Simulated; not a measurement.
For an idealised AlB2-type YSi₂ with every silicon site filled (the real AlB2-type yttrium silicide has silicon vacancies, so its cell differs), PBEsol (plane waves, PAW) gives:

```
Item                        Value
-------------------  ------------
lattice parameter a       4.065 Å
lattice parameter c       3.896 Å
bulk modulus             90.0 GPa
```

Task: What does r²SCAN (plane waves, PAW) give for the same quantities?

Result: 
- lattice constant a: 4.068 Å (increases by 0.1 %)
- lattice parameter c: 3.999 Å (goes up by 2.6 %)
- bulk modulus: 89.4 GPa (falls by 0.7 %)

Changes are worked out from the printed values.

Unless a cell is named, each level is at its own relaxed cell (PBEsol 18.58, r²SCAN 19.10 Å³/atom).

The crystal itself was run without spin with PBEsol, r²SCAN; a magnetic state was not tried in these runs.

Caveats: the bulk modulus is −V dP/dV from two relaxed cells at ±2 % in volume (PBEsol, r²SCAN); the relaxation could not lower the start's symmetry, so the cell can be a saddle point above a distorted one (PBEsol, r²SCAN). The program's density-functional and Hartree–Fock values are scalar-relativistic unless marked +SOC, with PAW data made under PBE.
